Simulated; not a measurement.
Pt, response to strain

The reference is Pt in the fcc (Cu type) structure (space group Fm-3m, No. 225; a = 3.972 Å; relaxed with 0.1 eV smearing). Axes: x, y, z lie along the cube axes.

Strains are applied to the cell and any free atomic positions relax; under biaxial strain the out-of-plane vector relaxes too; under stress the whole cell relaxes.

Calculations: DFT with PBE, PAW potentials and a 420 eV plane-wave cutoff, scalar-relativistic without spin-orbit coupling.

Notes on the quantities. pressure: mean of the normal stresses, compression positive; energy relative to the base: free energy F.

| variant | volume per atom | pressure | energy relative to the base |
|---|---|---|---|
| base | 15.67 Å³ | 0.0 GPa | 0 meV/atom |
| biaxial strain −4.02 %, plane normal [001], relaxed out of plane | 15.26 Å³ | ___ | ___ |
| biaxial strain −2.48 %, plane normal [111], relaxed out of plane | ___ | 6.2 GPa | +21 meV/atom |
| isotropic strain +2.20 % | 16.72 Å³ | -13.4 GPa | +48 meV/atom |
| uniaxial stress, 3 GPa tension along x | 15.74 Å³ | – | +3.2 meV/atom |
| tensor shear ε_xz = −3.25 % | 15.65 Å³ | 1.1 GPa | +16 meV/atom |

### Question
What belongs in the blanks?

### Answer

- biaxial strain −4.02 %, plane normal [001], relaxed out of plane, pressure: 8.3 GPa
- biaxial strain −4.02 %, plane normal [001], relaxed out of plane, energy relative to the base: +45 meV/atom
- biaxial strain −2.48 %, plane normal [111], relaxed out of plane, volume per atom: 15.35 Å³

Stability under load was not tested beyond the relaxation. The final runs are not spin-polarised. Pt lies near a magnetic instability that expansion can trigger; it was not tested.
